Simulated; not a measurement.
Start of a relaxation of Zr-slab on MoSe2 (a run towards one local minimum of the spacing) (MoSe2 trigonal-prismatic (1H); layers strained to one cell):

```
CELL_PARAMETERS angstrom
      5.68508     0.00000     0.00000
     -2.84254     4.92342     0.00000
      0.00000     0.00000    31.92000
ATOMIC_POSITIONS crystal
  Se 0.33333 0.00000 0.28195
  Se 0.66667 0.66667 0.28195
  Se 0.00000 0.33333 0.28195
  Mo 0.33333 0.33333 0.33427
  Mo 0.66667 0.00000 0.33427
  Mo 0.00000 0.66667 0.33427
  Se 0.33333 0.00000 0.38659
  Se 0.66667 0.66667 0.38659
  Se 0.00000 0.33333 0.38659
  Zr 0.66667 0.66667 0.47744
  Zr 0.00000 0.33333 0.47744
  Zr 0.33333 0.00000 0.47744
  Zr 0.66667 0.33333 0.55764
  Zr 0.00000 0.00000 0.55764
  Zr 0.33333 0.66667 0.55764
  Zr 0.66667 0.66667 0.63784
  Zr 0.00000 0.33333 0.63784
  Zr 0.33333 0.00000 0.63784
  Zr 0.66667 0.33333 0.71805
  Zr 0.00000 0.00000 0.71805
  Zr 0.33333 0.66667 0.71805
```

Calculation: PBE+D3(BJ) (plane waves to 420 eV, PAW). Spin–orbit coupling is left out; the runs are not spin-polarised. Its k-point mesh 9×9×1, Fermi–Dirac width 0.05 eV. A dipole correction is on.

Held fixed: the whole cell; x and y of atoms 16, 17, 18, 19, 20, 21 are held; free forces relaxed under 0.012 eV/Å.

Problem. What does it relax into, and how much energy is released?

Solution. The energy falls by 0.383 eV, and the end has space group P3m1, which the start had and the run cannot lower; the largest move of an atom within the cell is 0.253 Å (Zr20).

```
CELL_PARAMETERS angstrom
      5.68508     0.00000     0.00000
     -2.84254     4.92342     0.00000
      0.00000     0.00000    31.92000
ATOMIC_POSITIONS crystal
  Se 0.33333 0.00000 0.28570
  Se 0.66667 0.66667 0.28570
  Se 0.00000 0.33333 0.28570
  Mo 0.33333 0.33333 0.33804
  Mo 0.66667 0.00000 0.33804
  Mo 0.00000 0.66667 0.33804
  Se 0.33333 0.00000 0.39149
  Se 0.66667 0.66667 0.39149
  Se 0.00000 0.33333 0.39149
  Zr 0.66667 0.66667 0.47799
  Zr 0.00000 0.33333 0.47799
  Zr 0.33333 0.00000 0.47799
  Zr 0.66667 0.33333 0.55477
  Zr 0.00000 0.00000 0.55477
  Zr 0.33333 0.66667 0.55477
  Zr 0.66667 0.66667 0.63569
  Zr 0.00000 0.33333 0.63569
  Zr 0.33333 0.00000 0.63569
  Zr 0.66667 0.33333 0.71013
  Zr 0.00000 0.00000 0.71013
  Zr 0.33333 0.66667 0.71013
```
